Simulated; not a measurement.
# Short convergence ladders for Na2Te (Fm-3m, 3 atoms in the cell)

```yaml
crystal:
  lattice:
    - [0.00000, 3.64388, 3.64388]
    - [3.64388, 0.00000, 3.64388]
    - [3.64388, 3.64388, 0.00000]
  atoms:
    - { symbol: Na, position: [0.25000, 0.25000, 0.25000] }
    - { symbol: Na, position: [0.75000, 0.75000, 0.75000] }
    - { symbol: Te, position: [0.00000, 0.00000, 0.00000] }
```

Base method: LDA (PW92), default PAW files made with PBE (plane waves).

Base settings: basis.ecutwfc = 420 eV; kpoints.mp_grid.grid = 6 6 6; hamiltonian.xc = lda; hamiltonian.pseudopotentials = {kind: paw} (the program's default PAW files); scf.occupations.method = fermi_dirac; scf.occupations.width = 0.02 eV.

The count of work is k-points × plane waves × bands × iterations; it is no time. Core times come from one kind of shared machine, to one figure; runs under 30 s give none.

**The force threshold of a relaxation**

On Na₂Te (Fm-3m, 3 atoms in the cell): the Te atom moved by 0.15 angstrom, which lowers the starting symmetry to I4mm.

In this ladder: relax = atoms.

The mesh stays at the base's, so the ladder's end is converged at best in this setting alone.

Only quantities that move along the ladder and can be compared are tabulated.

| relax.f_tol | free energy less the last step's (meV/atom) | largest force left (eV/Å) | relaxation steps |
|---|---|---|---|
| 0.2 eV/Å | 1.76 | 0.1434 | 2 |
| 0.1 eV/Å | 0.00 | 0.0045 | 3 |
| 0.05 eV/Å | 0.00 | 0.0045 | 3 |
| 0.03 eV/Å | 0.00 | 0.0043 | 4 |
| 0.02 eV/Å | 0.00 | 0.0043 | 4 |
| 0.01 eV/Å | 0.00 | 0.0043 | 4 |
| 0.005 eV/Å | 0.00 | 0.0046 | 4 |
| 0.002 eV/Å | 0.00 | 0.0001 | 5 |
| 0.001 eV/Å | 0.00 | 0.0000 | 6 |

Coarsest relax.f_tol that holds the free energy within 1 meV/atom of the last step, with all finer ones: 0.1 eV/Å; the step before is off by 1.8 meV/atom.

Coarsest relax.f_tol that holds the largest force left within 0.005 eV/Å of the last step, with all finer ones: 0.1 eV/Å; the step before is off by 0.14 eV/Å.

**The size of the supercell around a displaced atom**

On Na₂Te (Fm-3m, 6 atoms in the cell), and larger cells.

Steps: 2 x 1 x 1 supercell, one Na atom moved by 0.02 angstrom along z; 2 x 2 x 1 supercell, one Na atom moved by 0.02 angstrom along z; and so on, with the mesh thinned in proportion.

Only quantities that move along the ladder and can be compared are tabulated.

```tsv
atoms	largest change of a force by the displacement (eV/Å)	count of work / last	core time / last (rough)
6	0.0293	0.095	–
12	0.0321	0.18	0.1
24	0.0303	0.36	0.3
36	0.0303	1.0	1
```

Smallest size that holds the largest change of a force by the displacement within 0.0005 eV/Å of the last step, with all finer ones: 24, at 0.36 of the last step's count of work and about 0.3 of the last step's time; the step before is off by 0.0018 eV/Å.

On the base run: the starting cell comes from a database of computed structures (which also holds hypothetical and non-ambient phases and stackings), without a prior relaxation at this level. Its lattice was rescaled by up to half a per cent.

Left out of this page: 2 runs of the series stopped by limits of time or memory.

Keys are those of the program.
